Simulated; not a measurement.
Consider a (0001) superlattice of 5 layers of ZnS and 9 of CdS (both in the wurtzite type), in-plane lattice that of ZnS; the cell holds Zn5S14Cd9 (ZnS held in this type, which need not be the stable form). Offsets are the edge of CdS less that of ZnS. Slopes are those of an electron's potential energy along [0001], which points from cation to anion in the bonds parallel to the axis.

Levels used, each named beside its values: PBE (plane waves to 420 eV, PAW); HSE06 (plane waves to 420 eV, PAW). Geometries and values that name no level are of the first. Scalar-relativistic, without spin–orbit coupling; PBE gaps are too small against experiment. Its k-point mesh 9×9×1, Fermi–Dirac width 0.01 eV. HSE06 ran on meshes of its own (6×6×3); its edges and gaps are taken over the mesh and over extra points off it, mostly where PBE has its edges.

Q: Predict its period, gap and band alignment.

A: The period is 48.72 Å, the in-plane lattice vector comes out as 3.845 Å and the strain of bulk CdS held on this lattice, in plane and along the normal is -8.37 %, then +7.21 %. The PBE gap of the superlattice over the mesh and listed points off it is 0.41 eV and the slope of the mean potential energy in ZnS is +6.0 MV/cm × e. The slope of the mean potential energy in CdS comes out as -2.8 MV/cm × e, the valence offset, CdS less ZnS (PBE) is +0.35 eV and the conduction offset, CdS less ZnS (PBE) comes out as -1.10 eV. The alignment (PBE) is type I (straddling) and the valence offset, CdS less ZnS (HSE06 edges on the PBE line-up) is +0.44 eV. The conduction offset, CdS less ZnS (HSE06 edges on the PBE line-up) is -1.24 eV and the alignment (HSE06 edges on the PBE line-up) comes out as type I (straddling).
